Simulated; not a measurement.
**Pt-slab (√7×√7) on MoTe2 (2×2), started at antiparallel, shifted by (2/3,1/3) (MoTe2 trigonal-prismatic (1H); with Te of the lower layer towards Pt of the upper; layers strained to one cell); the local minimum reached from a spacing of 2.9 Å, and another start can end elsewhere**

Calculation: PBE+D3(BJ) (plane waves to 420 eV, PAW). Spin–orbit coupling is left out; the runs are not spin-polarised; with elements this heavy it can move edges by tenths of an eV. Its k-point mesh 6×6×1, Fermi–Dirac width 0.05 eV. A dipole correction is on.

The height from the topmost Te to the lowest Pt is 2.45 Å (both facing planes are buckled). The step of the vacuum level across the stack (top less bottom) is +1.56 eV, the in-plane strain of Pt-slab against the same thin slab relaxed alone is -2.2 % and the interaction energy of the frozen layers is -111.6 meV/Å². The interaction energy without the D3 term at this geometry is -29.6 meV/Å² and the work functions of the lower and upper faces is 4.24 and 5.79 eV. The estimate of the barrier from a rigid shift of the sheet's edges comes out as withheld, since binding this strong or this close can mix the sheet's bands with the metal's, the work function of the free Pt-slab face is 5.76 eV and the electron barrier by the Schottky–Mott rule, from the layers frozen as in the stack comes out as 2.08 eV. That is more than the frozen sheet's own gap of 1.16 eV, so the rule puts the metal's Fermi level below the sheet's valence-band edge, and the figure is not a barrier that a real contact would show.

```yaml
crystal:
  lattice:
    - [7.00722, 0.00000, 0.00000]
    - [-3.50361, 6.06843, 0.00000]
    - [0.00000, 0.00000, 31.32700]
  atoms:
    - { symbol: Te, position: [0.33364, 0.16642, 0.28964] }
    - { symbol: Te, position: [0.33333, 0.66667, 0.28884] }
    - { symbol: Te, position: [0.83358, 0.16722, 0.28964] }
    - { symbol: Te, position: [0.83278, 0.66636, 0.28964] }
    - { symbol: Mo, position: [0.16874, 0.33670, 0.34729] }
    - { symbol: Mo, position: [0.16796, 0.83126, 0.34729] }
    - { symbol: Mo, position: [0.66667, 0.33333, 0.34774] }
    - { symbol: Mo, position: [0.66330, 0.83204, 0.34729] }
    - { symbol: Te, position: [0.33050, 0.16342, 0.40430] }
    - { symbol: Te, position: [0.33333, 0.66667, 0.40734] }
    - { symbol: Te, position: [0.83658, 0.16708, 0.40430] }
    - { symbol: Te, position: [0.83292, 0.66950, 0.40430] }
    - { symbol: Pt, position: [0.24033, 0.05105, 0.48557] }
    - { symbol: Pt, position: [0.38296, 0.47873, 0.48635] }
    - { symbol: Pt, position: [0.52127, 0.90423, 0.48635] }
    - { symbol: Pt, position: [0.66667, 0.33333, 0.49282] }
    - { symbol: Pt, position: [0.81072, 0.75967, 0.48557] }
    - { symbol: Pt, position: [0.94895, 0.18928, 0.48557] }
    - { symbol: Pt, position: [0.09577, 0.61704, 0.48635] }
    - { symbol: Pt, position: [0.04807, 0.80950, 0.56254] }
    - { symbol: Pt, position: [0.19050, 0.23856, 0.56254] }
    - { symbol: Pt, position: [0.33333, 0.66667, 0.56568] }
    - { symbol: Pt, position: [0.47510, 0.09352, 0.56676] }
    - { symbol: Pt, position: [0.61842, 0.52490, 0.56676] }
    - { symbol: Pt, position: [0.76144, 0.95193, 0.56254] }
    - { symbol: Pt, position: [0.90648, 0.38158, 0.56676] }
    - { symbol: Pt, position: [0.00000, 0.00000, 0.63913] }
    - { symbol: Pt, position: [0.14286, 0.42857, 0.64182] }
    - { symbol: Pt, position: [0.28571, 0.85714, 0.64182] }
    - { symbol: Pt, position: [0.42857, 0.28571, 0.64234] }
    - { symbol: Pt, position: [0.57143, 0.71429, 0.64182] }
    - { symbol: Pt, position: [0.71429, 0.14286, 0.64234] }
    - { symbol: Pt, position: [0.85714, 0.57143, 0.64234] }
    - { symbol: Pt, position: [0.23810, 0.04762, 0.71787] }
    - { symbol: Pt, position: [0.38095, 0.47619, 0.71956] }
    - { symbol: Pt, position: [0.52381, 0.90476, 0.71956] }
    - { symbol: Pt, position: [0.66667, 0.33333, 0.72096] }
    - { symbol: Pt, position: [0.80952, 0.76190, 0.71787] }
    - { symbol: Pt, position: [0.95238, 0.19048, 0.71787] }
    - { symbol: Pt, position: [0.09524, 0.61905, 0.71956] }
```
